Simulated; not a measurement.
Consider ZrSe₂ in the CdI2 type structure (space group P-3m1, No. 164; a = 3.7351 Å, c = 6.0315 Å).

Perturbation: the layers are restacked (one layer a cell, next layer shifted by [0, 0], start P-3m1; shifts [u, v] are in units of the layer's in-plane vectors (at 120° in hexagonal layers), while a₁, a₂ are such vectors taken at 60°) and relaxed. This stacking is the CdI2 type's own, so the crystal is the unperturbed one.

Levels (PAW): PBE-D3(BJ) (420 eV, spin-orbit coupling left out); HSE06 (420 eV, no spin-orbit coupling); HSE06+SOC (420 eV, spin-orbit coupling included).

At the geometry relaxed with PBE-D3(BJ), these levels gave the following band gaps, in shuffled order: (a) 0.62 eV, (b) 0.48 eV, (c) under 0.05 eV.

### Question
Match each gap to its level.

### Answer
(a) HSE06; (b) HSE06+SOC; (c) PBE-D3(BJ).

Single-point levels were not relaxed again; they use the geometry named. The hybrid gap comes from the SCF mesh plus the semilocal run's edge points and a few special points and is an upper bound. Differences between runs with and without spin-orbit coupling are approximate. Each relaxation kept the symmetry of its starting cell; stability was not tested. Whether a small gap is open or closed can change with the level of theory.
